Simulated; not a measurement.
## CaSe: energy against volume

CaSe (rock salt, Fm-3m, 25.263 Å³/atom at rest, cube axes along x, y and z) under an equal strain ε along all three axes. PBEsol in a plane-wave DFT program (PAW, default set), 420 eV, 10×10×10 Γ-centred mesh, Fermi-Dirac smearing 0.05 eV; ions are relaxed within the symmetry of each cell.

Here V stands for volume and E for E less E0.

| volume (Å³/atom) | E less E0 (meV/atom) | pressure (GPa) |
|---|---|---|
| 23.778 | 15.70 | 3.57 |
| 24.144 | 8.68 | 2.59 |
| 24.513 | 3.79 | 1.67 |
| 24.886 | 0.93 | 0.80 |
| 25.263 | 0.00 | 0.00 |
| 25.644 | 0.92 | -0.76 |
| 26.029 | 3.60 | -1.46 |
| 26.417 | 7.96 | -2.12 |
| 26.810 | 13.92 | -2.74 |
| 27.606 | ? | ? |

Question: Using the third-order Birch-Murnaghan form, a cubic in V^(-2/3), estimate the missing E at V = 27.606 from the other rows, showing the fit.

Answer: With u = V^(-2/3) - 0.1162, the rows have u = 0.0047344, 0.0035091, 0.0023047, 0.0011176, -0.0000525, -0.0012057, -0.0023425, -0.0034601, -0.0045646. Least squares gives E = 0.003 + 63.6·u + 684430·u² + 529995·u³. Residuals (row less fit): -0.002, 0.003, -0.002, 0.000, -0.002, 0.000, -0.003, 0.005, -0.003; standard error 0.003 (degrees of freedom: 5). Its minimum lies at u = -0.0000465, so V0 = (0.1161535)^(-3/2) = 25.26. There d²E/du² = 1369000 and d³E/du³ = 3180000, so B0 = (4/9) × 25.26^(-7/3) × 1369000 × 0.160218 = 52.1 GPa (the last factor turns the table's units into GPa). At the withheld row, u = -0.0067210, so E = 0.003 + 63.6 × (-0.0067210) + 684430 × (-0.0067210)² + 529995 × (-0.0067210)³ = 30.332 meV/atom. The calculation gives 30.35 meV/atom, 0.018 meV/atom above the prediction (0.1 % of the range of E in the table). The row lies outside the fitted rows, so this is an extrapolation. The fitted rows scatter only by rounding.

Other structures, which can take over under pressure, weren't tried. Rows are the converged runs of the series near zero and its far end; series whose fitted rows scatter by over a few per cent of the range, as at a crossing or softening among them, aren't shown in this form.
